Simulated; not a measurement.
Consider the formation energy of GaCo (CsCl type, Pm-3m) from the elements. Reaction: Ga (Cmce) + Co (hcp) → GaCo (CsCl type). A negative value means that the right-hand side lies lower. The value is per atom of the solid.

GaCo (CsCl type, Pm-3m), 2 atoms in the cell; spin state with PBE: no moments, k-point mesh 16×16×16 on the run's own vectors.
Space group Pm-3m (No. 221); a = 2.8823 Å, b = 2.8823 Å, c = 2.8823 Å, α = 90.00°, β = 90.00°, γ = 90.00°

```json
[
 {"atom": "Ga", "site": "1b", "symmetry": "m-3m", "x": "0.5000", "y": "0.5000", "z": "0.5000"},
 {"atom": "Co", "site": "1a", "symmetry": "m-3m", "x": "0.0000", "y": "0.0000", "z": "0.0000"}
]
```

Ga (Cmce), 4 atoms in the cell, k-point mesh 16×16×14 on the run's own vectors. Conventional cell: a = 4.591 Å, b = 7.735 Å, c = 4.577 Å, α = 90.00°, β = 90.00°, γ = 90.00°.

Co (hcp, P6₃/mmc), 2 atoms in the cell; spin state with PBE: parallel moments, net moment 3.2 μB a cell, k-point mesh 30×30×16 on the run's own vectors. Conventional cell: a = b = 2.493 Å, c = 4.037 Å, α = β = 90.00°, γ = 120.00°.

Plane-wave PAW calculations with the program, its default PAW set, cutoff 420 eV. The structures are at rest with PBE. Neutral cells; Fermi-Dirac smearing of at most 0.10 eV in the solids, energies taken to zero width. A dispersion term (D3(BJ), or D4 for r2SCAN) was computed beside these levels and is taken off wherever the name lacks it. Nuclei at rest; no vibrational terms. Spin states are those reached from the starting moments, not proven ground states.

Q: What is the computed value (PBE)?

A: -0.26 eV/atom, for Ga (Cmce) + Co (hcp) → GaCo (CsCl type).
